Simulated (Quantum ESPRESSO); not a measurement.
Output of a Quantum ESPRESSO run (abridged):

```
     file Mg.pbe-n-kjpaw_psl.0.3.0.UPF: wavefunction(s)  3S renormalized
     file Al.pbe-n-kjpaw_psl.1.0.0.UPF: wavefunction(s)  3S 3P renormalized

     Message from routine setup:
     using ibrav=0 with symmetry is DISCOURAGED, use correct ibrav instead
     G-vector sticks info
     --------------------
     sticks:   dense  smooth     PW     G-vecs:    dense   smooth      PW
     Sum        7515    3757   1043               416345   147145   21535

     bravais-lattice index     =            0
     lattice parameter (alat)  =      17.6541  a.u.
     unit-cell volume          =    4303.3436 (a.u.)^3
     number of atoms/cell      =           29
     number of atomic types    =            3
     number of electrons       =        83.00
     number of Kohn-Sham states=           50
     kinetic-energy cutoff     =      40.0000  Ry
     charge density cutoff     =     320.0000  Ry
     scf convergence threshold =      1.0E-10
     mixing beta               =       0.7000
     number of iterations used =            8  plain     mixing
     Exchange-correlation= PBESOL
                           (   1   4  10   8   0   0   0)

     crystal axes: (cart. coord. in units of alat)
               a(1) = (   0.814269   0.470119   0.340520 )
               a(2) = (  -0.814269   0.470119   0.340520 )
               a(3) = (   0.000000  -0.940237   0.340520 )

     reciprocal axes: (cart. coord. in units 2 pi/alat)
               b(1) = (  0.614047  0.354520  0.978895 )
               b(2) = ( -0.614047  0.354520  0.978895 )
               b(3) = (  0.000000 -0.709041  0.978895 )

     ./Mg.pbe-n-kjpaw_psl.0.3.0.UPF
     Pseudo is Projector augmented-wave + core cor, Zval =  2.0
     Shape of augmentation charge: PSQ
     Using radial grid of 1129 points,  4 beta functions with:
     Q(r) pseudized with 0 coefficients

     ./Al.pbe-n-kjpaw_psl.1.0.0.UPF
     Pseudo is Projector augmented-wave + core cor, Zval =  3.0
   [... lines left out ...]
        26        Al     tau(  26) = (   0.6597536  -0.2049529   0.4977550  )
        27        Al     tau(  27) = (  -0.5073713  -0.4688869   0.4977550  )
        28        Al     tau(  28) = (  -0.1523824   0.6738399   0.4977550  )
        29        Bi     tau(  29) = (   0.0000000   0.0000000   0.6733509  )

     number of k points=     6  Gaussian smearing, width (Ry)=  0.0200
                       cart. coord. in units 2pi/alat
        k(    1) = (   0.0000000   0.0000000   0.0000000), wk =   0.0740741
        k(    2) = (   0.0000000  -0.2363470   0.3262984), wk =   0.4444444
        k(    3) = (  -0.2046825  -0.1181735   0.6525969), wk =   0.4444444
        k(    4) = (  -0.2046825   0.3545204  -0.0000000), wk =   0.4444444
        k(    5) = (   0.0000000   0.0000000   0.9788953), wk =   0.1481481
        k(    6) = (   0.0000000   0.4726939   0.3262984), wk =   0.4444444

     Dense  grid:   416345 G-vectors     FFT dimensions: ( 108, 108, 108)

     Smooth grid:   147145 G-vectors     FFT dimensions: (  72,  72,  72)

     Initial potential from superposition of free atoms

     starting charge      81.9577, renormalised to      83.0000

     negative rho (up, down):  4.169E-02 0.000E+00
     Self-consistent Calculation

     iteration #  1     ecut=    40.00 Ry     beta= 0.70
     Davidson diagonalization with overlap
     ethr =  1.00E-02,  avg # of iterations =  2.0

     negative rho (up, down):  4.388E-02 0.000E+00

     total energy              =   -1170.45288759 Ry
     estimated scf accuracy    <       1.61085860 Ry

     iteration #  2     ecut=    40.00 Ry     beta= 0.70
     Davidson diagonalization with overlap
     ethr =  1.94E-03,  avg # of iterations =  7.3

     negative rho (up, down):  4.242E-02 0.000E+00

     total energy              =   -1170.03837681 Ry
     estimated scf accuracy    <       9.50888159 Ry

     iteration #  3     ecut=    40.00 Ry     beta= 0.70
     Davidson diagonalization with overlap
     ethr =  1.94E-03,  avg # of iterations =  3.2

     negative rho (up, down):  4.257E-02 0.000E+00

     total energy              =   -1171.37425549 Ry
     estimated scf accuracy    <       0.06463198 Ry

   [... 10 blocks of this kind left out ...]

     iteration # 14     ecut=    40.00 Ry     beta= 0.70
     Davidson diagonalization with overlap
     ethr =  8.63E-12,  avg # of iterations =  8.2

     negative rho (up, down):  4.302E-02 0.000E+00

     total energy              =   -1171.42492768 Ry
     estimated scf accuracy    <          2.2E-10 Ry

     iteration # 15     ecut=    40.00 Ry     beta= 0.70
     Davidson diagonalization with overlap
     ethr =  2.71E-13,  avg # of iterations = 16.2

     negative rho (up, down):  4.302E-02 0.000E+00
     End of self-consistent calculation

          k = 0.0000 0.0000 0.0000 ( 18415 PWs)   bands (ev):

   -17.9309 -17.9309 -17.9157 -17.9157 -17.9087  -6.4402  -3.2219  -2.0603
    -2.0603  -2.0068  -1.0211  -1.0211  -0.6727  -0.6727  -0.5188  -0.5118
    -0.5118  -0.3916   0.4447   1.4271   1.4271   1.6483   1.6483   1.7582
     2.5785   3.0365   3.0365   3.0629   3.5372   3.5372   3.5869   3.7164
     3.7164   3.7643   3.9187   3.9187   3.9821   4.0170   4.0170   4.0495
     4.3224   4.3224   4.5151   4.6508   4.6508   4.9084   5.2760   5.2760
     5.6966   5.6966

          k = 0.0000-0.2363 0.3263 ( 18394 PWs)   bands (ev):

   -17.9309 -17.9309 -17.9157 -17.9157 -17.9087  -6.4343  -3.1606  -2.4140
    -2.1281  -1.9610  -1.3356  -1.1480  -0.8865  -0.4612  -0.1964  -0.0761
     0.1984   0.2925   0.7330   0.8284   1.1137   1.5803   1.7342   1.8611
     2.0670   2.1982   2.3457   2.6261   2.9267   3.0361   3.2421   3.2964
     3.5448   3.7129   3.8478   3.9911   4.0877   4.2509   4.3133   4.6842
     4.7800   4.8060   5.0818   5.1484   5.2031   5.4019   5.5421   5.7226
     5.8655   5.9524

   [... 4 blocks of this kind left out ...]

     the Fermi energy is     4.9043 ev

!    total energy              =   -1171.42492768 Ry
     estimated scf accuracy    <          8.1E-11 Ry
     smearing contrib. (-TS)   =      -0.03080760 Ry
     internal energy E=F+TS    =   -1171.39412008 Ry

     The total energy is F=E-TS. E is the sum of the following terms:
     one-electron contribution =     -77.97593577 Ry
     hartree contribution      =      73.26421080 Ry
     xc contribution           =    -119.29444492 Ry
     ewald contribution        =    -155.52734110 Ry
     one-center paw contrib.   =    -891.86060909 Ry

     convergence has been achieved in  15 iterations

     negative rho (up, down):  4.302E-02 0.000E+00

     Forces acting on atoms (cartesian axes, Ry/au):

     atom    1 type  1   force =    -0.00138324    0.00079862    0.00062667
     atom    2 type  1   force =     0.00000000   -0.00159723    0.00062667
     atom    3 type  1   force =     0.00138324    0.00079862    0.00062667
     atom    4 type  1   force =     0.00209180   -0.00120770   -0.00116016
     atom    5 type  1   force =     0.00000000    0.00241541   -0.00116016
     atom    6 type  1   force =    -0.00209180   -0.00120770   -0.00116016
   [... 18 lines left out ...]
     atom   25 type  2   force =    -0.00189057   -0.00237605    0.00133937
     atom   26 type  2   force =     0.00189057   -0.00237605    0.00133937
     atom   27 type  2   force =    -0.00300300   -0.00044926    0.00133937
     atom   28 type  2   force =     0.00111243    0.00282530    0.00133937
     atom   29 type  3   force =     0.00000000    0.00000000    0.00366766

     Total force =     0.013637     Total SCF correction =     0.000016

     negative rho (up, down):  4.302E-02 0.000E+00
          total   stress  (Ry/bohr**3)                   (kbar)     P=      -40.33
  -0.00027481  -0.00000000  -0.00000000          -40.43       -0.00       -0.00
  -0.00000000  -0.00027481  -0.00000000           -0.00      -40.43       -0.00
   0.00000000  -0.00000000  -0.00027287            0.00       -0.00      -40.14

   JOB DONE.
```

### Question
Reconstruct the input of this run.

### Answer
Other spellings and defaults could give the same log, and not every line can be read from it. The input that was run (DFT, PBEsol, plane waves, SSSP 1.1.2 efficiency (PBE) pseudopotentials):

```fortran
&CONTROL
    calculation = 'scf'
    prefix = 'run'
    outdir = './tmp'
    pseudo_dir = './'
    tprnfor = .true.
    tstress = .true.
/
&SYSTEM
    ibrav = 0
    nat = 29
    ntyp = 3
    ecutwfc = 40
    ecutrho = 320
    occupations = 'smearing'
    smearing = 'gaussian'
    degauss = 0.019992
    input_dft = 'pbesol'
/
&ELECTRONS
    conv_thr = 1.0d-10
    mixing_beta = 0.7
/
ATOMIC_SPECIES
Mg    24.3050  Mg.pbe-n-kjpaw_psl.0.3.0.UPF
Al    26.9815  Al.pbe-n-kjpaw_psl.1.0.0.UPF
Bi   208.9804  Bi_pbe_v1.uspp.F.UPF
CELL_PARAMETERS {angstrom}
   7.60702427     4.39191751     3.18118700
  -7.60702427     4.39191751     3.18118700
   0.00000000    -8.78383502     3.18118700
ATOMIC_POSITIONS {bohr}
Mg    5.70723892   -3.29507593    9.95444214
Mg    0.00000000    6.59015186    9.95444214
Mg   -5.70723892   -3.29507593    9.95444214
Mg   -4.54241708    2.62256572    8.99012585
Mg    0.00000000   -5.24513144    8.99012585
Mg    4.54241708    2.62256572    8.99012585
Mg    0.00000000    0.00000000    0.06546602
Mg    9.37873496   -5.41481516   14.10368938
Mg    0.00000000   10.82963031   14.10368938
Mg   -9.37873496   -5.41481516   14.10368938
Mg    4.55362973   -7.27162555    5.52060708
Mg    4.02059759    7.57937180    5.52060708
Mg   -8.57422732   -0.30774625    5.52060708
Mg    8.57422732   -0.30774625    5.52060708
Mg   -4.55362973   -7.27162555    5.52060708
Mg   -4.02059759    7.57937180    5.52060708
Al   -9.11200327    5.26081754    7.10207138
Al    0.00000000  -10.52163508    7.10207138
Al    9.11200327    5.26081754    7.10207138
Al    2.69836738   -1.55790314    5.39977448
Al    0.00000000    3.11580627    5.39977448
Al   -2.69836738   -1.55790314    5.39977448
Al    8.95718244   -8.27777651    8.78741564
Al    2.69017352   11.89603580    8.78741564
Al  -11.64735597   -3.61825929    8.78741564
Al   11.64735597   -3.61825929    8.78741564
Al   -8.95718244   -8.27777651    8.78741564
Al   -2.69017352   11.89603580    8.78741564
Bi    0.00000000    0.00000000   11.88740306
K_POINTS {automatic}
3 3 3  0 0 0
```

The starting cell comes from a database of computed structures (which also holds hypothetical and non-ambient phases and stackings), without a prior relaxation at this level. Its lattice was rescaled by a random factor within 2.5 % of one. With a pressure of about -4 GPa the cell is away from its equilibrium volume at this level.
